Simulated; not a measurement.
# Lu, response to strain

Take Lu in the hcp (Mg type) structure (space group P6_3/mmc, No. 194; relaxed with 0.1 eV smearing) as the base.

```xyz
2
Lattice="3.5062 0.0000 0.0000 -1.7531 3.0364 0.0000 0.0000 0.0000 5.4820" Properties=species:S:1:pos:R:3 pbc="T T T"
Lu     1.7531     1.0121     4.1115
Lu     0.0000     2.0243     1.3705
```

Cartesian axes are those of the cell as printed.

Strains are applied to the cell and any free atomic positions relax.

Method: PBE, no spin-orbit coupling.

Notes on the quantities. energy relative to the base: free energy F.

```tsv
uniaxial strain ε_xx (%)	energy relative to the base (meV/atom)
-3	7.9
-2.5	5.4
-2	3.4
-1.5	1.9
-1	0.8
-0.5	?
0	0.0
```

Problem. Fit ΔE = Aε² + Bε³ (ε in %) to the rows shown and predict the withheld row.

Solution. Least squares on the printed values gives A = 0.796 and B = -0.027 meV/atom (largest residual 0.0 meV/atom); this predicts 0.2 meV/atom, and the run gives 0.2 meV/atom, in agreement.

No phonon test of stability was made.
